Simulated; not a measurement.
## What 6 layers does to GaN

Consider GaN in the zinc blende structure (space group F-43m, No. 216; a = 4.498 Å). Axes: x, y, z lie along the cube axes.

One thing is altered: a free-standing slab of 6 layers (12 atoms, 2 a layer) is cut normal to [110], with 15 Å of vacuum and the in-plane cell held at bulk.

Level of theory: DFT with PBEsol, PAW potentials and a 420 eV plane-wave cutoff, no spin-orbit coupling. Γ-centred 10×7×1 mesh, Fermi–Dirac width 0.05 eV, for the changed cell.

```tsv
quantity	base	changed	shift
layer's space group (with vacuum)	–	Pmn2_1 (No. 31)	–
shortest interatomic distance	1.948 Å	1.844 Å	-0.104 Å
band gap	1.70 eV	1.59 eV	-0.11 eV
gap character	–	indirect, Γ–Z (40 % along) → Γ	–
excess energy per area of both faces (slab less bulk energy over the cell's area: twice a surface energy)	–	3.88 J/m²	–
thickness between the outermost nuclei	–	8.02 Å	–
change of the spacing d12 from its bulk value of 1.590 Å	–	-7.6 %	–
change of the spacing d23 from its bulk value of 1.590 Å	–	+2.3 %	–
```

Slab and bulk use different k-meshes, which limits the precision of the excess energy. No phonon test of stability was made. This is not the structure that GaN has at room temperature and ambient pressure. Labels are those of the standard path for the cell's own space group.
